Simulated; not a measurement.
# A self-consistent single point of TiNbB₄ (P6/mmm, 6 atoms in the cell) with the unnamed code

Method of the run: PBEsol, PAW files made with PBE (plane waves; the unnamed code).

This input was run:

Unnamed-code input:
```yaml
crystal:
  lattice:
    - [3.087030, 0.000000, 0.000000]
    - [-1.543515, 2.673446, 0.000000]
    - [0.000000, 0.000000, 6.599430]
  atoms:
    - { symbol: Ti, position: [0.000000, 0.000000, 0.500000] }
    - { symbol: Nb, position: [0.000000, 0.000000, 0.000000] }
    - { symbol: B, position: [0.333333, 0.666667, 0.740770] }
    - { symbol: B, position: [0.666667, 0.333333, 0.259230] }
    - { symbol: B, position: [0.666667, 0.333333, 0.740770] }
    - { symbol: B, position: [0.333333, 0.666667, 0.259230] }
kpoints:
  mp_grid: { grid: [10, 10, 4] }
hamiltonian:
  xc: pbesol
  pseudopotentials: { paw: { folder: ./paw }, kind: paw }
scf:
  occupations: { method: fermi_dirac, width: 0.1 }
output:
  forces: true
  eigenvalues: true
  stress: true
```

Output (repeated stretches shortened):

```
WARN the atoms were moved onto the symmetric positions of the space group found under crystal.symmetry.tolerance 1.0e-5 (fractional …
WARN basis.ecutwfc = 420 eV, the default
WARN dft: RAYON_NUM_THREADS=1 ignored (pool sized by the plan → 1); use --threads N
Pseudopotentials: kind: paw
Pseudopotential: Ti, paw, valence charge 12
Pseudopotential: Nb, paw, valence charge 13
Pseudopotential: B, paw, valence charge 3
Crystal: 6 atoms, lattice volume = 54.465 Å³
Basis set: ecut = 420 eV, 1043 PW (Γ), exchange–correlation on 48×48×90 points (8 copies of the dense FFT grid, shifted against one another)
Bands: 25, of which v1, the nominal top of the filled ones, is band 19 counted from 1 (18 counted from 0)
Symmetry: 24 space group operations
Space group: P6/mmm (ITA 191), of the structure as read, at distance tolerance 3.8e-5 Å
k-points: 42 of 400
PAW frozen core: Ti, regenerated for the run's functional, and the local potential with it
PAW frozen core: Nb, regenerated for the run's functional, and the local potential with it
PAW frozen core: B, regenerated for the run's functional, and the local potential with it
Initial density: superposition of atomic densities (chi_scale 0.1, normalization cell, long waves kept (reshape's long-wave potential 0.01 eV rms))
Initial wavefunctions: pseudopotential atomic-orbital guess
Eigensolver: davidson
Functional: x = pbesol(κ = 0.804, μ = 0.12345679012345678), c = pbesol(β = 0.046)
SCF iter   1: F=—  HF=-7590.033277 eV  |F-HF|=—  |Δ(HF+E_count)|=         —  Δρ=1.14e-1  dr2=1.95e1  ethr=3.10e-3  ⟨swp⟩=5.3  Hψ=4098  notcnv=0
all-band conjugate gradients solve this SCF's bands
preconditioner: auto → Kerker (q_TF=auto, 2.558 Å⁻¹)
SCF iter   2: F=—  HF=-7587.003055 eV  |F-HF|=—  |Δ(HF+E_count)|=    3.03e0  Δρ=6.16e-2  dr2=6.12e0  ethr=3.10e-3  ⟨swp⟩=3.0  Hψ=2379  notcnv=0
SCF iter   3: F=—  HF=-7585.873445 eV  |F-HF|=—  |Δ(HF+E_count)|=    1.13e0  Δρ=1.23e-2  dr2=1.16e-1  ethr=3.10e-3  ⟨swp⟩=3.5  Hψ=2337  notcnv=0
SCF iter   4: F=—  HF=-7585.856187 eV  |F-HF|=—  |Δ(HF+E_count)|=   1.73e-2  Δρ=3.25e-3  dr2=2.19e-2  ethr=3.13e-4  ⟨swp⟩=2.4  Hψ=2239  notcnv=0
SCF iter   5: F=—  HF=-7585.853985 eV  |F-HF|=—  |Δ(HF+E_count)|=   2.20e-3  Δρ=1.28e-3  dr2=3.91e-3  ethr=5.92e-5  ⟨swp⟩=1.1  Hψ=1070  notcnv=0
SCF iter   6: F=—  HF=-7585.853538 eV  |F-HF|=—  |Δ(HF+E_count)|=   4.47e-4  Δρ=2.19e-4  dr2=1.40e-4  ethr=1.06e-5  ⟨swp⟩=1.9  Hψ=1137  notcnv=0
SCF iter   7: F=—  HF=-7585.853527 eV  |F-HF|=—  |Δ(HF+E_count)|=   1.14e-5  Δρ=3.97e-5  dr2=4.26e-6  ethr=3.79e-7  ⟨swp⟩=1.7  Hψ=1106  notcnv=0
SCF iter   8: F=—  HF=-7585.853528 eV  |F-HF|=—  |Δ(HF+E_count)|=   1.25e-6  Δρ=6.94e-6  dr2=4.41e-8  ethr=2.70e-10  ⟨swp⟩=4.9  Hψ=4877  notcnv=0
SCF iter   9: F=-7585.853528 eV  HF=-7585.853528 eV  |F-HF|=2.49e-9  |Δ(HF+E_count)|=   1.01e-8  Δρ=1.32e-6  dr2=2.72e-9  ethr=1.19e-10  ⟨swp⟩=2.0  Hψ=3375  notcnv=0
SCF 1 converged in 9 iterations: F = -7585.853528 eV  dr2 = 2.72e-9
SCF converged after 9 iterations
Free energy (F): -7585.853528 eV
Harris-Foulkes:  -7585.853528 eV  (|F-HF|=2.49e-9)
Internal energy: -7585.799030 eV  (E = F + TS)
E sigma→0 (E₀):  -7585.826279 eV
Entropy (-TS):   -0.054497 eV (-9.083 meV/atom)
Fermi energy:    16.510834 eV
--- Per-component energies (eV) ---
  E_band       = -127.204347
  E_kinetic    = 855.129263
  E_local      = -1524.107164  (includes V_loc(G=0)·N_el)
  E_nonlocal   = 187.553262
  E_hartree    = 580.142237
  E_xc         = -414.491869
  E_vxc        = -504.694986  (∫ρ·V_xc dr)
  E_paw        = -4343.108659  (= ΣΔE_a)
  E_vpaw       = -301.369927  (= ΣTr[D̂ρ^β])
  E_aug_tail   = -0.000019  (compensation charges beyond the density's cutoff)
  E_ewald      = -2927.303019
  E_core_change = 0.386938  (= ΣΔE_core)
  E_smearing   = -0.054497  (= −TS)
  E_closure    = -0.000000  (closes the sum)
  Σ components = -7585.853528   (vs F -7585.853528, Δ=0.00e0)
--- Forces (eV/Å), atoms counted from 1 ---
  atom   1  Ti    -0.00000000    -0.00000000     0.00000000
  atom   2  Nb     0.00000000    -0.00000000     0.00000000
  atom   3  B     -0.00000000     0.00000000     0.10534242
  atom   4  B      0.00000000    -0.00000000    -0.10534242
  atom   5  B     -0.00000000    -0.00000000     0.10534242
  atom   6  B      0.00000000     0.00000000    -0.10534242
  max |Σ_I F_I| component: 5.55e-17 eV/Å
--- Stress (GPa, compression-positive) ---
       -9.516017      -0.000000      -0.000000
        0.000000      -9.516017       0.000000
       -0.000000       0.000000     -11.514044
  P = ⅓ Tr σ = -10.1820 GPa (-101.820 kbar)
  The stress holds the Pulay correction. Without it, at fixed plane waves, as pw.x and ABINIT print it: P = -10.3055 GPa
--- Band table (eV; the first three rows and the last of 42) ---
  k-point 0: bands = ["-40.4826", "-39.0868", "-17.0840", "-16.6668", "-16.6668", "-15.4362", "-14.8205", "-14.8205", "2.6195", "4.6874", "8.3501", "12.9504", "12.9504", "13.0960", "13.6681", "15.1509", "15.1509", "15.4559", "15.4559", "16.0431", [...]
  k-point 1: bands = ["-40.4826", "-39.0869", "-17.0799", "-16.6668", "-16.6668", "-15.4418", "-14.8205", "-14.8205", "2.8394", "4.2402", "8.9889", "11.8967", "13.1071", "13.1071", "14.4458", "14.4458", "14.6915", "15.6812", "15.6812", "16.9395", [...]
  k-point 2: bands = ["-40.4826", "-39.0869", "-17.0759", "-16.6668", "-16.6668", "-15.4474", "-14.8205", "-14.8205", "3.3929", "3.5011", "10.2115", "10.5130", "13.4278", "13.4278", "13.8407", "13.8407", "15.5231", "16.1888", "16.1888", "16.4633", [...]
  k-point 41: bands = ["-40.4330", "-38.9846", "-16.9969", "-16.9367", "-16.8701", "-15.4034", "-15.2760", "-15.2617", "6.6974", "7.1199", "7.6763", "8.0576", "9.4753", "9.6727", "12.5616", "13.0438", "13.1081", "13.1800", "17.9796", "18.0406", [...]
```

The run converged in 9 iterations.

The starting cell comes from a database of computed structures (which also holds hypothetical and non-ambient phases and stackings), without a prior relaxation at this level. Its lattice was rescaled by a random factor within 2.5 % of one. Spin polarisation is off. With a pressure of about -10 GPa the cell is away from its equilibrium volume at this level. The unnamed code's pressure includes its estimate of the finite-basis (Pulay) stress.
